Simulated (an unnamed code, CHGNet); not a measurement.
## Antifluorite Na2O, cohesive energy

Reference value: 3.05 ± 0.03 eV/atom (worked out here from tabulated enthalpies at 298 K, copied from a table, unchecked, brought to a static lattice with a Debye model, atoms in their spin–orbit ground levels; inputs from the CRC Handbook).

```csv
level (code),value (eV/atom),cell (Å³/atom)
CHGNet 0.3.0,2.79,14.77
LDA (unnamed code),___,13.16
BLYP (unnamed code),2.87,14.73
PBE (unnamed code),2.96,14.56
PBEsol (unnamed code),3.12,14.03
revPBE (unnamed code),___,15.25
PBEsol-D3(BJ) (unnamed code),___,13.28
r²SCAN-D4 (unnamed code),3.04,13.77
HSE06 (unnamed code),___,13.93
r²SCAN0 (unnamed code),2.86,13.52
r²SCANh (unnamed code),2.96,13.71
Hartree–Fock (unnamed code),1.64,13.76
```

Task: Fill in the missing entries.

Result: 
- LDA (unnamed code), value (eV/atom): 3.51
- revPBE (unnamed code), value (eV/atom): 2.73
- PBEsol-D3(BJ) (unnamed code), value (eV/atom): 3.35
- HSE06 (unnamed code), value (eV/atom): 2.81

Errors against the reference: CHGNet 0.3.0 -0.26 eV/atom, LDA +0.46 eV/atom, BLYP -0.18 eV/atom, PBE -0.09 eV/atom, PBEsol +0.07 eV/atom, revPBE -0.32 eV/atom, PBEsol-D3(BJ) +0.30 eV/atom, r²SCAN-D4 -0.01 eV/atom, HSE06 -0.24 eV/atom, r²SCAN0 -0.19 eV/atom, r²SCANh -0.09 eV/atom, Hartree–Fock -1.41 eV/atom.

Leaving aside CHGNet 0.3.0 (doubt noted below): Once the reference is moved by up to 0.20 eV/atom (a margin picked here for doubts on the reference and the settings) and values within 0.03 eV/atom count as equal, the nearest can be r²SCAN-D4 (-0.01 eV/atom), PBEsol (+0.07 eV/atom), PBE (-0.09 eV/atom), r²SCANh (-0.09 eV/atom), BLYP (-0.18 eV/atom), r²SCAN0 (-0.19 eV/atom), HSE06 (-0.24 eV/atom) or PBEsol-D3(BJ) (+0.30 eV/atom). Farthest off among them: Hartree–Fock (-1.41 eV/atom).

Free atoms are spin-polarised, in the lowest state found; at levels without +SOC their spin–orbit coupling is left out.  CHGNet 0.3.0: free atoms can lie outside what these potentials were trained on. CHGNet 0.3.0: the energies of CHGNet 0.3.0 can hold anion corrections fitted to measured formation enthalpies. Each level is taken at its own relaxed cell. Cutoffs and k meshes differ between the levels. The unnamed code's density-functional and Hartree–Fock values are scalar-relativistic unless marked +SOC, with PAW data made under PBE.

Machine-learned potentials (CHGNet 0.3.0) are trained on DFT data: a solid inside that data is no test of them.

Differences are worked out from the printed values.
